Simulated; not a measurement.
## CdS (Fm-3m, No. 225, 2 atoms in the cell; start mp-370; high-pressure phase): band gap by level of theory

No measured value is used here.

```
level (code)                value (eV)  cell (Å³/atom)
---------------------  ---------------  --------------
LDA                      0.00           19.65
PBEsol+SOC    0.12 (indirect)           19.65
r²SCAN+SOC    0.74 (indirect)           19.65
r²SCAN+rVV10             0.73           20.00
PBE0                      [?]           19.65
```

Problem. What belongs in the gaps?

Solution. 
- PBE0, value (eV): 1.91

Computed values are for a static lattice. Levels without +SOC have no spin–orbit coupling; where heavier elements are present it shifts gaps, mostly down, and can invert bands. A gap of zero means that the bands touch or overlap; how far they overlap is not shown.  Values are at the PBEsol cell; r²SCAN+rVV10 at the level's own equilibrium cell. Cutoffs and k meshes differ between the levels. The program's density-functional and Hartree–Fock values are scalar-relativistic unless marked +SOC, with PAW data made under PBE.

A start named mp-… is a Materials Project structure, which need not be a measured phase.
